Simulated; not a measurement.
A structure of (Al,Nb)N alloy cell AlNb3N4 (rock salt start) off equilibrium:

```
CELL_PARAMETERS angstrom
     -0.00002     4.47965     4.47949
      4.39281     0.13205     4.34741
      4.39280     4.34757     0.13207
ATOMIC_POSITIONS crystal
  Nb 0.00059 0.00308 0.99793
  Nb 0.00874 0.99983 0.50050
  Nb 0.99198 0.49928 0.00016
  Nb 0.99791 0.49878 0.50315
  Al 0.49891 0.00112 0.99887
  Nb 0.49173 0.99945 0.50017
  Nb 0.50982 0.49897 0.99954
  Al 0.50054 0.49863 0.50118
  N  0.26539 0.24169 0.22840
  N  0.27809 0.25070 0.74877
  N  0.27636 0.74911 0.24991
  N  0.26498 0.72830 0.74135
  N  0.73426 0.25902 0.27208
  N  0.72218 0.24912 0.75005
  N  0.72392 0.75052 0.24885
  N  0.73460 0.77242 0.75910
```

Computed with PBE (plane waves to 420 eV, PAW). No spin–orbit coupling; the runs are not spin-polarised. Its k-point mesh 5×5×5, Fermi–Dirac width 0.05 eV.

Problem. What forces act on the atoms (eV/Å, in the order given), and what is the pressure?

Solution. 
| atom | Fx | Fy | Fz |
|---|---|---|---|
| Nb1 | -0.010 | -0.225 | 0.063 |
| Nb2 | 0.362 | -0.242 | -0.185 |
| Nb3 | -0.366 | 0.143 | 0.168 |
| Nb4 | -0.025 | 0.195 | -0.098 |
| Al5 | -0.011 | -0.084 | 0.165 |
| Nb6 | 0.342 | 0.205 | 0.196 |
| Nb7 | -0.404 | -0.212 | -0.131 |
| Al8 | -0.008 | 0.091 | -0.142 |
| N9 | -0.035 | 0.056 | -0.087 |
| N10 | 0.023 | 0.249 | 0.199 |
| N11 | 0.044 | 0.370 | 0.386 |
| N12 | -0.036 | -0.024 | 0.070 |
| N13 | 0.030 | -0.030 | 0.073 |
| N14 | 0.035 | -0.218 | -0.208 |
| N15 | 0.029 | -0.338 | -0.386 |
| N16 | 0.030 | 0.065 | -0.084 |

Pressure: -2.34 GPa.
